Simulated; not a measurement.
Amorphous cells of C, O, Si (some with H): the gap between the highest filled and lowest empty level at the zone centre, by PBE and by a single point of HSE06 on the same geometry (PBE, scalar-relativistic without spin-orbit coupling (plane waves to 420 eV, PAW); exact exchange cut at the cells' faces). The networks come from melt-quench runs on the CHGNet potential at compositions and starting densities chosen by hand, with anions pushed apart in the CHGNet dynamics, and DFT then relaxed them. The cells are small and were quenched far faster than real films, so single cells scatter. Defect or tail levels can set these gaps. The rows are the first to finish with both values and no moments.

```csv
cell,PBE gap x (eV),HSE06 gap y (eV)
"A (Si16O24C12H32, 1.22 g/cm3)",0.54,1.50
"B (Si26O36C8, 2.23 g/cm3)",0.77,withheld
"C (Si20O32C6H16, 1.80 g/cm3)",0.81,1.45
"D (Si26O36C8, 2.38 g/cm3)",1.04,1.87
"E (Si18O26C12H24, 1.50 g/cm3)",1.12,2.04
"F (Si24O48C, 2.20 g/cm3)",3.73,4.95
```

Problem. Fit a straight line through the 5 full rows and predict the withheld value for B (Si26O36C8, 2.23 g/cm3).

Solution. Means: x = 1.448, y = 2.362. Slope = Σ(Δx Δy) / Σ(Δx²) = 7.577 / 6.713 = 1.13; the r.m.s. residual is 0.116. Prediction: 2.362 + 1.13 × (0.77 − 1.448) = 1.60. The run gave 1.53, 0.07 below the line.
